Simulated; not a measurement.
## SnO2, pressure series

Base system: SnO2 in the rutile structure (space group P4_2/mnm, No. 136; a = 4.8276 Å, c = 3.2379 Å).

Cell and atoms are relaxed at each pressure.

Level of theory: PBE, no spin-orbit coupling, earlier PAW set.

For the base:

```
Item        Value
--------  -------
Band gap  0.68 eV
```

### Question
The aim is a band gap between 3.03 eV and 3.33 eV. Which of these changes reaches it?
(A) pressure 60 GPa
(B) pressure −2 GPa
(C) pressure 18 GPa
(D) pressure 4.2 GPa

### Answer
A, pressure 60 GPa. It gives 3.14 eV; pressure −2 GPa gives 0.57 eV; pressure 4.2 GPa gives 0.91 eV; pressure 18 GPa gives 1.58 eV. Changes not listed may reach it too

Load acts through the strain it causes; cell and atoms are relaxed under it. No phonon test of stability was made. No other phases were tried under pressure.
